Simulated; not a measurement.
Start of a relaxation of GaN/Al0.5Ga0.5N zinc blende (001) superlattice on GaN (GaN held in this type, which need not be the stable form; the alloy is one fixed pattern in a 16-atom cell, repeated, and so ordered):

```yaml
crystal:
  lattice:
    - [6.43267, 0.00000, 0.00000]
    - [0.00000, 6.43267, 0.00000]
    - [0.00000, 0.00000, 26.90880]
  atoms:
    - { symbol: Ga, position: [0.00000, 0.00000, 0.00000] }
    - { symbol: Ga, position: [0.00000, 0.50000, 0.00000] }
    - { symbol: Ga, position: [0.50000, 0.00000, 0.00000] }
    - { symbol: Ga, position: [0.50000, 0.50000, 0.00000] }
    - { symbol: N, position: [0.25000, 0.00000, 0.04226] }
    - { symbol: N, position: [0.25000, 0.50000, 0.04226] }
    - { symbol: N, position: [0.75000, 0.00000, 0.04226] }
    - { symbol: N, position: [0.75000, 0.50000, 0.04226] }
    - { symbol: Ga, position: [0.25000, 0.25000, 0.08452] }
    - { symbol: Ga, position: [0.25000, 0.75000, 0.08452] }
    - { symbol: Ga, position: [0.75000, 0.25000, 0.08452] }
    - { symbol: Ga, position: [0.75000, 0.75000, 0.08452] }
    - { symbol: N, position: [0.00000, 0.25000, 0.12678] }
    - { symbol: N, position: [0.00000, 0.75000, 0.12678] }
    - { symbol: N, position: [0.50000, 0.25000, 0.12678] }
    - { symbol: N, position: [0.50000, 0.75000, 0.12678] }
    - { symbol: Ga, position: [0.00000, 0.00000, 0.16904] }
    - { symbol: Ga, position: [0.00000, 0.50000, 0.16904] }
    - { symbol: Ga, position: [0.50000, 0.00000, 0.16904] }
    - { symbol: Ga, position: [0.50000, 0.50000, 0.16904] }
    - { symbol: N, position: [0.25000, 0.00000, 0.21129] }
    - { symbol: N, position: [0.25000, 0.50000, 0.21129] }
    - { symbol: N, position: [0.75000, 0.00000, 0.21129] }
    - { symbol: N, position: [0.75000, 0.50000, 0.21129] }
    - { symbol: Ga, position: [0.25000, 0.25000, 0.25355] }
    - { symbol: Ga, position: [0.25000, 0.75000, 0.25355] }
    - { symbol: Ga, position: [0.75000, 0.25000, 0.25355] }
    - { symbol: Ga, position: [0.75000, 0.75000, 0.25355] }
    - { symbol: N, position: [0.00000, 0.25000, 0.29581] }
    - { symbol: N, position: [0.00000, 0.75000, 0.29581] }
    - { symbol: N, position: [0.50000, 0.25000, 0.29581] }
    - { symbol: N, position: [0.50000, 0.75000, 0.29581] }
    - { symbol: Ga, position: [0.00000, 0.00000, 0.33807] }
    - { symbol: Ga, position: [0.00000, 0.50000, 0.33807] }
    - { symbol: Ga, position: [0.50000, 0.00000, 0.33807] }
    - { symbol: Ga, position: [0.50000, 0.50000, 0.33807] }
    - { symbol: N, position: [0.25000, 0.00000, 0.38033] }
    - { symbol: N, position: [0.25000, 0.50000, 0.38033] }
    - { symbol: N, position: [0.75000, 0.00000, 0.38033] }
    - { symbol: N, position: [0.75000, 0.50000, 0.38033] }
    - { symbol: Ga, position: [0.25000, 0.25000, 0.42259] }
    - { symbol: Ga, position: [0.25000, 0.75000, 0.42259] }
    - { symbol: Ga, position: [0.75000, 0.25000, 0.42259] }
    - { symbol: Ga, position: [0.75000, 0.75000, 0.42259] }
    - { symbol: N, position: [0.00000, 0.25000, 0.46485] }
    - { symbol: N, position: [0.00000, 0.75000, 0.46485] }
    - { symbol: N, position: [0.50000, 0.25000, 0.46485] }
    - { symbol: N, position: [0.50000, 0.75000, 0.46485] }
    - { symbol: Ga, position: [0.00000, 0.00000, 0.50711] }
    - { symbol: Al, position: [0.00000, 0.50000, 0.50711] }
    - { symbol: Ga, position: [0.50000, 0.00000, 0.50711] }
    - { symbol: Ga, position: [0.50000, 0.50000, 0.50711] }
    - { symbol: N, position: [0.25000, 0.00000, 0.54818] }
    - { symbol: N, position: [0.25000, 0.50000, 0.54818] }
    - { symbol: N, position: [0.75000, 0.00000, 0.54818] }
    - { symbol: N, position: [0.75000, 0.50000, 0.54818] }
    - { symbol: Ga, position: [0.25000, 0.25000, 0.58925] }
    - { symbol: Al, position: [0.25000, 0.75000, 0.58925] }
    - { symbol: Al, position: [0.75000, 0.25000, 0.58925] }
    - { symbol: Al, position: [0.75000, 0.75000, 0.58925] }
    - { symbol: N, position: [0.00000, 0.25000, 0.63033] }
    - { symbol: N, position: [0.00000, 0.75000, 0.63033] }
    - { symbol: N, position: [0.50000, 0.25000, 0.63033] }
    - { symbol: N, position: [0.50000, 0.75000, 0.63033] }
    - { symbol: Ga, position: [0.00000, 0.00000, 0.67140] }
    - { symbol: Al, position: [0.00000, 0.50000, 0.67140] }
    - { symbol: Ga, position: [0.50000, 0.00000, 0.67140] }
    - { symbol: Ga, position: [0.50000, 0.50000, 0.67140] }
    - { symbol: N, position: [0.25000, 0.00000, 0.71248] }
    - { symbol: N, position: [0.25000, 0.50000, 0.71248] }
    - { symbol: N, position: [0.75000, 0.00000, 0.71248] }
    - { symbol: N, position: [0.75000, 0.50000, 0.71248] }
    - { symbol: Ga, position: [0.25000, 0.25000, 0.75355] }
    - { symbol: Al, position: [0.25000, 0.75000, 0.75355] }
    - { symbol: Al, position: [0.75000, 0.25000, 0.75355] }
    - { symbol: Al, position: [0.75000, 0.75000, 0.75355] }
    - { symbol: N, position: [0.00000, 0.25000, 0.79463] }
    - { symbol: N, position: [0.00000, 0.75000, 0.79463] }
    - { symbol: N, position: [0.50000, 0.25000, 0.79463] }
    - { symbol: N, position: [0.50000, 0.75000, 0.79463] }
    - { symbol: Ga, position: [0.00000, 0.00000, 0.83570] }
    - { symbol: Al, position: [0.00000, 0.50000, 0.83570] }
    - { symbol: Ga, position: [0.50000, 0.00000, 0.83570] }
    - { symbol: Ga, position: [0.50000, 0.50000, 0.83570] }
    - { symbol: N, position: [0.25000, 0.00000, 0.87678] }
    - { symbol: N, position: [0.25000, 0.50000, 0.87678] }
    - { symbol: N, position: [0.75000, 0.00000, 0.87678] }
    - { symbol: N, position: [0.75000, 0.50000, 0.87678] }
    - { symbol: Ga, position: [0.25000, 0.25000, 0.91785] }
    - { symbol: Al, position: [0.25000, 0.75000, 0.91785] }
    - { symbol: Al, position: [0.75000, 0.25000, 0.91785] }
    - { symbol: Al, position: [0.75000, 0.75000, 0.91785] }
    - { symbol: N, position: [0.00000, 0.25000, 0.95893] }
    - { symbol: N, position: [0.00000, 0.75000, 0.95893] }
    - { symbol: N, position: [0.50000, 0.25000, 0.95893] }
    - { symbol: N, position: [0.50000, 0.75000, 0.95893] }
```

All values below come from PBE (plane waves to 420 eV, PAW). No spin–orbit coupling. Its k-point mesh 4×4×1, Fermi–Dirac width 0.01 eV.

Held fixed: cell quantities a, b, angles; free forces relaxed under 0.025 eV/Å.

**Question.** What does it relax into, and how much energy is released?

**Answer.** The energy falls by 0.767 eV, and the end has space group P1.

```yaml
crystal:
  lattice:
    - [6.43267, 0.00000, 0.00000]
    - [0.00000, 6.43267, 0.00000]
    - [0.00000, 0.00000, 26.82985]
  atoms:
    - { symbol: Ga, position: [0.99933, 0.99920, 0.99962] }
    - { symbol: Ga, position: [0.99931, 0.50080, 0.99975] }
    - { symbol: Ga, position: [0.50073, 0.99926, 0.99932] }
    - { symbol: Ga, position: [0.50068, 0.50081, 0.99963] }
    - { symbol: N, position: [0.25035, 0.99987, 0.04175] }
    - { symbol: N, position: [0.25012, 0.50014, 0.04190] }
    - { symbol: N, position: [0.74970, 0.99924, 0.04213] }
    - { symbol: N, position: [0.74986, 0.50078, 0.04228] }
    - { symbol: Ga, position: [0.25012, 0.24989, 0.08420] }
    - { symbol: Ga, position: [0.25012, 0.75012, 0.08433] }
    - { symbol: Ga, position: [0.74989, 0.24990, 0.08436] }
    - { symbol: Ga, position: [0.74987, 0.75012, 0.08464] }
    - { symbol: N, position: [0.00016, 0.24995, 0.12667] }
    - { symbol: N, position: [0.00033, 0.75006, 0.12681] }
    - { symbol: N, position: [0.49985, 0.24998, 0.12671] }
    - { symbol: N, position: [0.49966, 0.75003, 0.12685] }
    - { symbol: Ga, position: [0.00013, 0.00010, 0.16913] }
    - { symbol: Ga, position: [0.00013, 0.49990, 0.16913] }
    - { symbol: Ga, position: [0.49987, 0.00010, 0.16913] }
    - { symbol: Ga, position: [0.49987, 0.49990, 0.16914] }
    - { symbol: N, position: [0.25002, 0.00004, 0.21151] }
    - { symbol: N, position: [0.25004, 0.49995, 0.21155] }
    - { symbol: N, position: [0.74997, 0.00002, 0.21147] }
    - { symbol: N, position: [0.74995, 0.49998, 0.21151] }
    - { symbol: Ga, position: [0.25010, 0.24988, 0.25388] }
    - { symbol: Ga, position: [0.25010, 0.75011, 0.25389] }
    - { symbol: Ga, position: [0.74989, 0.24988, 0.25388] }
    - { symbol: Ga, position: [0.74989, 0.75011, 0.25388] }
    - { symbol: N, position: [0.00004, 0.24985, 0.29617] }
    - { symbol: N, position: [0.00001, 0.75014, 0.29621] }
    - { symbol: N, position: [0.49995, 0.24967, 0.29631] }
    - { symbol: N, position: [0.49997, 0.75030, 0.29635] }
    - { symbol: Ga, position: [0.00010, 0.00013, 0.33860] }
    - { symbol: Ga, position: [0.00009, 0.49986, 0.33846] }
    - { symbol: Ga, position: [0.49989, 0.00011, 0.33888] }
    - { symbol: Ga, position: [0.49988, 0.49986, 0.33860] }
    - { symbol: N, position: [0.24922, 0.00013, 0.38126] }
    - { symbol: N, position: [0.24984, 0.49982, 0.38091] }
    - { symbol: N, position: [0.75076, 0.00034, 0.38111] }
    - { symbol: N, position: [0.75013, 0.49966, 0.38077] }
    - { symbol: Ga, position: [0.24911, 0.25059, 0.42359] }
    - { symbol: Ga, position: [0.24911, 0.74935, 0.42344] }
    - { symbol: Ga, position: [0.75085, 0.25060, 0.42346] }
    - { symbol: Ga, position: [0.75089, 0.74940, 0.42315] }
    - { symbol: N, position: [0.99984, 0.25576, 0.46660] }
    - { symbol: N, position: [0.99920, 0.74396, 0.46622] }
    - { symbol: N, position: [0.50011, 0.24973, 0.46557] }
    - { symbol: N, position: [0.50080, 0.75038, 0.46517] }
    - { symbol: Ga, position: [0.99918, 0.99919, 0.50742] }
    - { symbol: Al, position: [0.99925, 0.50056, 0.50730] }
    - { symbol: Ga, position: [0.50076, 0.99932, 0.50781] }
    - { symbol: Ga, position: [0.50082, 0.50081, 0.50754] }
    - { symbol: N, position: [0.24909, 0.99421, 0.54969] }
    - { symbol: N, position: [0.24365, 0.50628, 0.54803] }
    - { symbol: N, position: [0.75089, 0.00017, 0.55078] }
    - { symbol: N, position: [0.75667, 0.49968, 0.54918] }
    - { symbol: Ga, position: [0.24810, 0.25184, 0.58956] }
    - { symbol: Al, position: [0.24846, 0.74837, 0.58952] }
    - { symbol: Al, position: [0.75157, 0.25149, 0.58931] }
    - { symbol: Al, position: [0.75172, 0.74831, 0.58913] }
    - { symbol: N, position: [0.99339, 0.25607, 0.63091] }
    - { symbol: N, position: [0.99925, 0.74328, 0.62927] }
    - { symbol: N, position: [0.50603, 0.25066, 0.62940] }
    - { symbol: N, position: [0.50089, 0.74943, 0.62778] }
    - { symbol: Ga, position: [0.99821, 0.99826, 0.67125] }
    - { symbol: Al, position: [0.99854, 0.50140, 0.67131] }
    - { symbol: Ga, position: [0.50154, 0.99845, 0.67130] }
    - { symbol: Ga, position: [0.50178, 0.50172, 0.67136] }
    - { symbol: N, position: [0.24933, 0.99407, 0.71325] }
    - { symbol: N, position: [0.24392, 0.50645, 0.71175] }
    - { symbol: N, position: [0.75048, 0.99941, 0.71477] }
    - { symbol: N, position: [0.75669, 0.50046, 0.71331] }
    - { symbol: Ga, position: [0.24817, 0.25184, 0.75323] }
    - { symbol: Al, position: [0.24849, 0.74842, 0.75331] }
    - { symbol: Al, position: [0.75158, 0.25151, 0.75314] }
    - { symbol: Al, position: [0.75165, 0.74832, 0.75322] }
    - { symbol: N, position: [0.99354, 0.25616, 0.79476] }
    - { symbol: N, position: [0.99950, 0.74323, 0.79320] }
    - { symbol: N, position: [0.50593, 0.25099, 0.79314] }
    - { symbol: N, position: [0.50057, 0.74923, 0.79161] }
    - { symbol: Ga, position: [0.99828, 0.99819, 0.83514] }
    - { symbol: Al, position: [0.99857, 0.50147, 0.83532] }
    - { symbol: Ga, position: [0.50158, 0.99847, 0.83488] }
    - { symbol: Ga, position: [0.50170, 0.50181, 0.83522] }
    - { symbol: N, position: [0.25027, 0.99384, 0.87683] }
    - { symbol: N, position: [0.24411, 0.50652, 0.87575] }
    - { symbol: N, position: [0.74963, 0.99920, 0.87847] }
    - { symbol: N, position: [0.75645, 0.50086, 0.87738] }
    - { symbol: Ga, position: [0.24923, 0.25096, 0.91684] }
    - { symbol: Al, position: [0.24949, 0.74917, 0.91712] }
    - { symbol: Al, position: [0.75061, 0.25088, 0.91689] }
    - { symbol: Al, position: [0.75070, 0.74915, 0.91730] }
    - { symbol: N, position: [0.99396, 0.25012, 0.95761] }
    - { symbol: N, position: [0.00033, 0.74988, 0.95649] }
    - { symbol: N, position: [0.50584, 0.25090, 0.95724] }
    - { symbol: N, position: [0.49983, 0.74915, 0.95615] }
```
